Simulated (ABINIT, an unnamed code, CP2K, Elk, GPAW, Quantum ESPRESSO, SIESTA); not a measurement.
CsAu (Pm-3m, 2 atoms in the cell) computed with different codes at matched settings

Self-consistent single point, at a second geometry (lattice scaled by 0.98). First geometry:

```xyz
2
Lattice="4.1831 0.0000 0.0000 0.0000 4.1831 0.0000 0.0000 0.0000 4.1831" Properties=species:S:1:pos:R:3 pbc="T T T"
Cs     0.0000     0.0000     0.0000
Au     2.0915     2.0915     2.0915
```

Shared settings, as the unnamed code writes them: kpoints.mp_grid.grid = 6 6 6; scf.occupations.method = fermi_dirac; scf.occupations.width = 0.0037 Ry. Potentials and cutoffs stand in the table.

```json
[
 {"code": "Elk", "model": "PBEsol, all-electron FP-LAPW, Elk's shipped species files, APW+lo basis with extra local orbitals", "ΔF from the first geometry (meV/atom)": "29.4", "pressure (GPa)": "–", "gap on the mesh (eV)": "0.762", "cutoff": "rgkmax 8"},
 {"code": "CP2K", "model": "PBEsol, GPW, DZVP-MOLOPT-SR-GTH basis, GTH-PBE potentials (GTH_POTENTIALS)", "ΔF from the first geometry (meV/atom)": "13.1", "pressure (GPa)": "1.63", "gap on the mesh (eV)": "0.574", "cutoff": "grid 500 Ry"},
 {"code": "SIESTA", "model": "GGA PBEsol, numerical atomic orbitals TZP, PseudoDojo PBEsol standard norm-conserving potentials (rewritten from UPF to PSML)", "ΔF from the first geometry (meV/atom)": "-2.1", "pressure (GPa)": "0.51", "gap on the mesh (eV)": "0.562", "cutoff": "grid 350 Ry"},
 {"code": "ABINIT", "model": "PBEsol, norm-conserving pseudopotentials (PseudoDojo nc-sr-04 PBEsol standard)", "ΔF from the first geometry (meV/atom)": "2.7", "pressure (GPa)": "0.71", "gap on the mesh (eV)": "0.730", "cutoff": "1034 eV"},
 {"code": "Quantum ESPRESSO", "model": "PBEsol, PseudoDojo standard norm-conserving (PBESOL) pseudopotentials", "ΔF from the first geometry (meV/atom)": "2.7", "pressure (GPa)": "0.72", "gap on the mesh (eV)": "0.730", "cutoff": "80 Ry"},
 {"code": "GPAW", "model": "PBEsol, GPAW PAW datasets PBEsol (made by gpaw-setup)", "ΔF from the first geometry (meV/atom)": "5.9", "pressure (GPa)": "0.98", "gap on the mesh (eV)": "0.647", "cutoff": "600 eV"},
 {"code": "unnamed code", "model": "PBEsol, default PAW files made with PBE", "ΔF from the first geometry (meV/atom)": "3.5", "pressure (GPa)": "0.78", "gap on the mesh (eV)": "0.721", "cutoff": "30.9 Ry"}
]
```

A dash marks a value that a program does not give, or that is left out as unsure.

Gaps are read on the mesh.

On the unnamed code's run: spin-orbit coupling is off.

The spread over the programs that give each value: ΔF from the first geometry within 31.5 meV/atom; pressure within 1.12 GPa; gap on the mesh within 0.200 eV.

CP2K and SIESTA use small atom-centred bases, whose incompleteness enters pressures, forces and empty levels differently from a plane-wave cutoff. Elk treats all electrons, but the usual bases taken here (sphere radii, linearisation, local orbitals, empty states) were not tested for convergence, so the values are no reference for the others. Elk's ΔF of 29.4 meV/atom is far above the 2.7 to 5.9 meV/atom of the plane-wave programs, whose small pressures fit a small energy change; it is most likely a numerical artefact, not the true cost of the compression, and it makes up most of the spread in ΔF. The unnamed code's pressure is given at a fixed set of plane waves, as the other plane-wave codes print theirs. In the gap, CP2K (by 0.152) and SIESTA (by 0.164) lie more than 0.12 eV from the median of the plane-wave programs.

The starting cell comes from a database of computed structures (which also holds hypothetical and non-ambient phases and stackings), without a prior relaxation at this level. Its lattice was rescaled by a random factor within 2.5 % of one. For this run, on top of that: lattice scaled by 0.98.

Left out of this page: FLEUR (with a known weakness of the program).

Keys are those of the unnamed code.
